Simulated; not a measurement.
The parent structure is TaN (space group P-6m2, No. 187; a = 2.950 Å, c = 2.898 Å).

The values are results of an electronic-structure code, PBE, PAW, cutoff 420 eV, no spin-orbit coupling, earlier PAW set, not measurements.

Base values:

The pressure is 0.0 GPa. The band gap is zero.

Modification: the cell is scaled by 1.0489 in all directions; the atoms relax in the strained cell.

Question: What happens to the energy relative to the base?

Answer: The energy grows by 0.211 eV/atom.

Question: How does this affect the pressure?

Answer: The pressure (mean of the normal stresses, compression positive) goes from zero to -35.3 GPa.

Question: Estimate the effect on the band gap.

Answer: The band gap remains zero.

The mesh was chosen for an insulator and is coarse for the gapless case. Spin-orbit coupling, missing from the scalar runs, can matter with Ta. No phonon test of stability was made. All final runs are without spin polarisation. This is not the structure that TaN has at room temperature and ambient pressure. The zero or small gap of TaN can change with the level of theory.
